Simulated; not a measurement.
## CoSi, pressure series

Start from CoSi (space group P2_13, No. 198; a = 4.3831 Å; non-magnetic).

Cell and atoms are relaxed at each pressure.

Method: r2SCAN (PAW, spin-orbit coupling left out).

Notes on the quantities. enthalpy: H = E + PV relative to the base's energy.

| variant | density | enthalpy |
|---|---|---|
| base | 6.86 g/cm³ | – |
| pressure −2 GPa | 6.81 g/cm³ | -0.13 eV/atom |
| pressure −1 GPa | (withheld) | -0.07 eV/atom |
| pressure 1.8 GPa | 6.91 g/cm³ | +0.12 eV/atom |
| pressure 4.2 GPa | 6.98 g/cm³ | +0.27 eV/atom |
| pressure 9 GPa | 7.10 g/cm³ | +0.58 eV/atom |
| pressure 18 GPa | 7.31 g/cm³ | +1.14 eV/atom |
| pressure 30 GPa | 7.57 g/cm³ | +1.87 eV/atom |
| pressure 45 GPa | 7.85 g/cm³ | +2.75 eV/atom |
| pressure 60 GPa | 8.11 g/cm³ | +3.60 eV/atom |

Q: Some entries are withheld; estimate them.

A: 
- pressure −1 GPa, density: 6.84 g/cm³

Load acts through the strain it causes; cell and atoms are relaxed under it. No phonon test of stability was made. Competing high-pressure phases were not computed. Seeded moments were not kept for the base. All final runs are without spin polarisation.
